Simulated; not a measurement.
## CsPbCl3: pressure series

Consider CsPbCl$_{3}$ in the cubic perovskite structure (space group Pm-3m, No. 221).

```
CELL_PARAMETERS angstrom
      5.67310     0.00000     0.00000
      0.00000     5.67310     0.00000
      0.00000     0.00000     5.67310
ATOMIC_POSITIONS crystal
  Cs 0.00000 0.00000 0.00000
  Pb 0.50000 0.50000 0.50000
  Cl 0.00000 0.50000 0.50000
  Cl 0.50000 0.50000 0.00000
  Cl 0.50000 0.00000 0.50000
```

Cell and atoms are relaxed at each pressure.

The values are results of Kohn–Sham DFT with the r2SCAN functional, run with PAW and 500 eV plane waves, scalar-relativistic without spin-orbit coupling, not measurements.

Notes on the quantities. enthalpy: H = E + PV relative to the base's energy; electron mass: degenerate bands, along [100].

```
variant                enthalpy                electron mass  band gap
----------------  -------------  ---------------------------  --------
base                          –   0.12, 0.88, 0.88 mₑ (at R)   2.46 eV
pressure −2 GPa   -0.48 eV/atom     0.14, 1.0, 1.0 mₑ (at R)   2.83 eV
pressure −1 GPa   -0.23 eV/atom   0.13, 0.94, 0.94 mₑ (at R)   2.64 eV
pressure 0.3 GPa  +0.07 eV/atom                          [?]       [?]
pressure 0.7 GPa  +0.16 eV/atom   0.11, 0.85, 0.85 mₑ (at R)   2.34 eV
pressure 1.5 GPa  +0.33 eV/atom   0.11, 0.82, 0.82 mₑ (at R)   2.20 eV
pressure 3 GPa    +0.65 eV/atom   0.10, 0.77, 0.77 mₑ (at R)   1.97 eV
pressure 5 GPa    +1.05 eV/atom  0.092, 0.72, 0.72 mₑ (at R)   1.69 eV
pressure 7.5 GPa  +1.54 eV/atom  0.079, 0.67, 0.67 mₑ (at R)   1.36 eV
pressure 10 GPa   +2.00 eV/atom  0.067, 0.64, 0.64 mₑ (at R)   1.05 eV
```

Problem. Fill in the withheld entries from the trend.

Solution. 
- pressure 0.3 GPa, electron mass: 0.12, 0.87, 0.87 mₑ (at R)
- pressure 0.3 GPa, band gap: 2.40 eV

Spin-orbit coupling, missing from the scalar runs, can matter with Pb. Load acts through the strain it causes; cell and atoms are relaxed under it. Effective masses come from finite differences of ±0.01 Å⁻¹. Whether these cells are dynamically stable was not tested. No other phases were tried under pressure. Many cubic perovskites are stable only at high temperature; tilts and polar distortions were not tested. This is not the structure that CsPbCl3 has at room temperature and ambient pressure.
